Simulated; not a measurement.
Consider this model of amorphous Si20Al2P2O48. The frame is taken from the quench, at a set temperature of 300 K (mean kinetic temperature of the stretch 316 K), run with the CHGNet potential and a short-range wall. O atoms were pushed apart under 1.9 Å during the dynamics, to hinder bonds among them. The volume is set by the preparation, not predicted. It is a model cell: composition and starting density were chosen by hand, and all elements were melted together. The stretch lasted under a few ps.

```yaml
crystal:
  lattice:
    - [10.07816, 0.00000, 0.00000]
    - [0.00000, 10.07816, 0.00000]
    - [0.00000, 0.00000, 10.07816]
  atoms:
    - { symbol: Si, position: [0.37035, 0.55328, 0.80575] }
    - { symbol: Si, position: [0.65812, 0.45015, 0.83637] }
    - { symbol: Si, position: [0.35306, 0.09770, 0.10660] }
    - { symbol: Si, position: [0.53012, 0.95473, 0.78804] }
    - { symbol: Si, position: [0.37651, 0.30079, 0.47738] }
    - { symbol: Si, position: [0.75685, 0.17934, 0.82794] }
    - { symbol: Si, position: [0.87953, 0.65197, 0.87429] }
    - { symbol: Si, position: [0.62779, 0.76128, 0.56025] }
    - { symbol: Si, position: [0.00282, 0.95186, 0.26453] }
    - { symbol: Si, position: [0.10545, 0.94320, 0.99563] }
    - { symbol: Si, position: [0.75804, 0.32921, 0.08276] }
    - { symbol: Si, position: [0.58656, 0.17748, 0.27601] }
    - { symbol: Si, position: [0.18519, 0.80833, 0.43988] }
    - { symbol: Si, position: [0.02486, 0.47519, 0.07916] }
    - { symbol: Si, position: [0.19862, 0.09171, 0.38937] }
    - { symbol: Si, position: [0.44702, 0.76375, 0.00605] }
    - { symbol: Si, position: [0.70464, 0.92176, 0.31878] }
    - { symbol: Si, position: [0.99510, 0.04545, 0.71886] }
    - { symbol: Si, position: [0.38898, 0.58954, 0.52026] }
    - { symbol: Si, position: [0.91496, 0.79558, 0.60339] }
    - { symbol: Al, position: [0.18286, 0.71164, 0.14922] }
    - { symbol: Al, position: [0.28247, 0.14038, 0.69765] }
    - { symbol: P, position: [0.24445, 0.32265, 0.94960] }
    - { symbol: P, position: [0.71133, 0.72491, 0.10983] }
    - { symbol: O, position: [0.12541, 0.82507, 0.28562] }
    - { symbol: O, position: [0.04392, 0.06672, 0.36418] }
    - { symbol: O, position: [0.89424, 0.39662, 0.12870] }
    - { symbol: O, position: [0.59735, 0.84833, 0.41898] }
    - { symbol: O, position: [0.65799, 0.05554, 0.78215] }
    - { symbol: O, position: [0.58596, 0.83140, 0.69328] }
    - { symbol: O, position: [0.67988, 0.07466, 0.35406] }
    - { symbol: O, position: [0.05787, 0.75343, 0.52629] }
    - { symbol: O, position: [0.28648, 0.45764, 0.90440] }
    - { symbol: O, position: [0.26064, 0.00569, 0.00785] }
    - { symbol: O, position: [0.80893, 0.75062, 0.99348] }
    - { symbol: O, position: [0.91106, 0.95008, 0.61258] }
    - { symbol: O, position: [0.51747, 0.49288, 0.78352] }
    - { symbol: O, position: [0.11744, 0.55774, 0.18694] }
    - { symbol: O, position: [0.37312, 0.69129, 0.88174] }
    - { symbol: O, position: [0.90531, 0.17001, 0.75693] }
    - { symbol: O, position: [0.13495, 0.07438, 0.64369] }
    - { symbol: O, position: [0.37572, 0.45658, 0.43623] }
    - { symbol: O, position: [0.21446, 0.23916, 0.83190] }
    - { symbol: O, position: [0.25152, 0.95631, 0.46014] }
    - { symbol: O, position: [0.52030, 0.89350, 0.93743] }
    - { symbol: O, position: [0.54691, 0.62684, 0.54329] }
    - { symbol: O, position: [0.67020, 0.42799, 0.99419] }
    - { symbol: O, position: [0.25975, 0.09127, 0.23710] }
    - { symbol: O, position: [0.39198, 0.01058, 0.73679] }
    - { symbol: O, position: [0.29755, 0.69459, 0.43331] }
    - { symbol: O, position: [0.00446, 0.00033, 0.11216] }
    - { symbol: O, position: [0.76262, 0.63851, 0.21616] }
    - { symbol: O, position: [0.67390, 0.86487, 0.17184] }
    - { symbol: O, position: [0.11086, 0.78482, 0.01890] }
    - { symbol: O, position: [0.35324, 0.76699, 0.13604] }
    - { symbol: O, position: [0.35886, 0.26065, 0.03142] }
    - { symbol: O, position: [0.67541, 0.29862, 0.22281] }
    - { symbol: O, position: [0.50925, 0.10268, 0.15126] }
    - { symbol: O, position: [0.48097, 0.24308, 0.37224] }
    - { symbol: O, position: [0.57650, 0.67918, 0.04657] }
    - { symbol: O, position: [0.78712, 0.72645, 0.54389] }
    - { symbol: O, position: [0.70110, 0.31364, 0.76119] }
    - { symbol: O, position: [0.98759, 0.55088, 0.93779] }
    - { symbol: O, position: [0.94307, 0.74772, 0.75817] }
    - { symbol: O, position: [0.22911, 0.24408, 0.43966] }
    - { symbol: O, position: [0.30714, 0.57120, 0.66260] }
    - { symbol: O, position: [0.86536, 0.89574, 0.32352] }
    - { symbol: O, position: [0.12533, 0.34354, 0.04367] }
    - { symbol: O, position: [0.39030, 0.26458, 0.63189] }
    - { symbol: O, position: [0.76199, 0.56551, 0.80169] }
    - { symbol: O, position: [0.04401, 0.97045, 0.85357] }
    - { symbol: O, position: [0.77437, 0.19186, 0.99203] }
```

The numbers are results of PBE, scalar-relativistic without spin-orbit coupling (plane waves to 420 eV, PAW), not measurements. Sampling: the zone centre alone; Fermi-Dirac width 0.02 eV; no spin polarisation.

Question: What static pressure (without the ions' kinetic part) does the frame have on this sampling and cutoff?

Answer: 3.27 GPa

Question: Give the forces on the atoms.

Answer: 
```csv
atom,Fx,Fy,Fz
Si1,1.21,0.09,-0.11
Si2,0.98,-0.61,-0.35
Si3,-0.88,1.63,0.29
Si4,0.70,-0.14,-0.55
Si5,-0.17,0.47,0.17
Si6,-0.05,-1.10,-0.47
Si7,-0.40,0.96,-0.95
Si8,0.89,0.91,-2.78
Si9,-0.48,-1.08,-0.15
Si10,0.66,-0.61,0.03
Si11,-1.09,-1.16,1.45
Si12,-0.33,0.80,-0.68
Si13,-0.30,-0.34,1.11
Si14,0.86,-0.11,0.52
Si15,0.90,1.57,-0.70
Si16,-0.62,0.86,-0.17
Si17,-0.17,-1.63,1.19
Si18,1.67,-0.71,-1.14
Si19,-0.53,0.54,0.06
Si20,2.82,-2.25,0.87
Al21,1.67,0.32,0.97
Al22,1.05,0.19,0.79
P23,-0.39,-1.74,0.99
P24,-0.45,-0.63,2.03
O25,-1.32,0.53,-0.74
O26,-0.81,0.82,0.45
O27,0.82,0.15,0.29
O28,1.18,-0.34,1.00
O29,0.75,1.07,0.86
O30,-0.43,0.66,0.89
O31,0.27,0.29,-0.51
O32,0.00,0.77,-0.12
O33,0.36,2.07,-0.17
O34,0.21,0.38,-0.24
O35,1.00,-0.20,-1.69
O36,-0.23,2.68,0.84
O37,-1.31,0.13,0.25
O38,-1.14,-0.60,-1.40
O39,-0.15,0.48,0.31
O40,-1.19,0.17,0.65
O41,-1.07,0.65,-0.13
O42,0.21,-0.25,0.15
O43,-0.66,-0.87,-0.61
O44,0.68,-0.86,0.29
O45,-0.81,0.30,0.59
O46,-1.99,-1.14,-0.36
O47,-0.63,0.28,0.28
O48,0.56,0.18,0.22
O49,-0.03,0.29,0.09
O50,0.48,0.38,0.34
O51,0.20,-0.01,0.04
O52,0.17,-0.41,-0.36
O53,-0.55,0.68,-1.51
O54,-0.65,0.89,-1.18
O55,-0.41,-0.36,-0.35
O56,-0.06,-1.69,0.97
O57,1.07,0.18,-1.59
O58,-0.56,-0.77,-0.21
O59,-0.05,-0.63,0.54
O60,1.09,-1.16,0.16
O61,-0.99,-0.28,0.06
O62,-0.49,0.56,0.20
O63,0.29,-0.30,0.81
O64,-0.72,-1.34,0.85
O65,-0.72,-1.55,-0.24
O66,-0.08,0.25,-1.06
O67,0.16,-0.12,0.15
O68,-0.49,0.12,-0.35
O69,0.02,-0.22,-0.39
O70,0.93,1.10,-0.03
O71,-0.47,0.43,-0.02
O72,0.04,0.36,-0.44
```
(forces in eV/Å)
